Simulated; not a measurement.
Consider a 16-atom cell of Ga(P,As) started in the zinc blende structure, site fractions P 0.625, As 0.375, short-range order -0.07 in the first shell of the mixed sites (0 is random, a negative value favours unlike neighbours), space group R3m at the end, an ordered arrangement that its symmetry holds. Its start:

```yaml
crystal:
  lattice:
    - [0.00000, 5.59248, 5.59248]
    - [5.59324, -0.00077, 5.59324]
    - [5.59248, 5.59248, 0.00000]
  atoms:
    - { symbol: Ga, position: [0.99633, 0.01328, 0.99520] }
    - { symbol: Ga, position: [0.99974, 0.00079, 0.49974] }
    - { symbol: Ga, position: [0.00902, 0.49061, 0.99134] }
    - { symbol: Ga, position: [0.00902, 0.49061, 0.50902] }
    - { symbol: Ga, position: [0.49520, 0.01328, 0.99520] }
    - { symbol: Ga, position: [0.49520, 0.01328, 0.49633] }
    - { symbol: Ga, position: [0.50444, 0.48667, 0.00444] }
    - { symbol: Ga, position: [0.49134, 0.49061, 0.50902] }
    - { symbol: P, position: [0.12483, 0.12428, 0.12607] }
    - { symbol: P, position: [0.12483, 0.12428, 0.62483] }
    - { symbol: As, position: [0.12432, 0.62567, 0.12501] }
    - { symbol: P, position: [0.12453, 0.62641, 0.62453] }
    - { symbol: P, position: [0.62513, 0.12461, 0.12513] }
    - { symbol: P, position: [0.62607, 0.12428, 0.62483] }
    - { symbol: As, position: [0.62501, 0.62567, 0.12501] }
    - { symbol: As, position: [0.62501, 0.62567, 0.62432] }
```

The mixing enthalpy is taken against the end members in the zinc blende type, relaxed in the same cell and mesh.

Computed with PBE (plane waves to 420 eV, PAW). No spin–orbit coupling; PBE gaps are too small against experiment. Its k-point mesh 4×4×4, Fermi–Dirac width 0.01 eV.

```tsv
end member	weight	volume per atom (Å³)	PBE gap (eV)
GaP	0.625	20.88	1.57
GaAs	0.375	23.70	0.16
```

Predict the alloy's volume, bond lengths, mixing enthalpy and gap.


```
Quantity                                                                                               Result
----------------------------------------------------------  -------------------------------------------------
volume per atom                                                                                      21.87 Å³
Ga–P bonds                                                       2.403 Å on average, from 2.373 to 2.427 (20)
As–Ga bonds                                                      2.455 Å on average, from 2.441 to 2.468 (12)
mixing enthalpy per site of the mixed sublattice                                                       20 meV
departure of the mean lattice parameter from Vegard's line  under 0.15 %, inside the noise of the relaxations
PBE gap over the mesh and listed points off it                                                        0.93 eV
```
